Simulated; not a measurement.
Structures of equal composition on the (111) surface of germanium: C on one of 4 surface atoms, H on every dangling bond; C on one of 4 atoms under the surface, H on every dangling bond. The slabs share one bottom face, and each structure is named by its start. These are constructed structures in small cells; real faces may alloy, dewet or reconstruct in larger ones, and not all known structures of the face are among them. Slabs of about 15 Å with all that they carry, Fermi-Dirac smearing of 0.025 eV. Bottom of the slabs: germanium without C, H on every dangling bond, free to relax; the middle layers were held fixed. Relaxed from the named starts with such symmetry as they have, on meshes of like density; energies extrapolated to zero smearing; no spin-orbit coupling, no U. Spin-polarised runs, if any, are marked in brackets, and their order is one that fits the cell; the others ran without spin. Where a second, spin-polarised start was run, the lower counts.

Method: PBE (plane waves to 420 eV, PAW). PBE all but closes the gap of bulk germanium, in truth a semiconductor, so a missing gap at this level doesn't show that the real face is metallic.

**Question.** Order them by energy per 1x1 cell (lowest first) at the level PBE.

**Answer.** C on one of 4 surface atoms, H on every dangling bond (0.000 eV, no gap over 0.04 eV on the mesh), C on one of 4 atoms under the surface, H on every dangling bond (0.202 eV, no gap over 0.04 eV on the mesh)
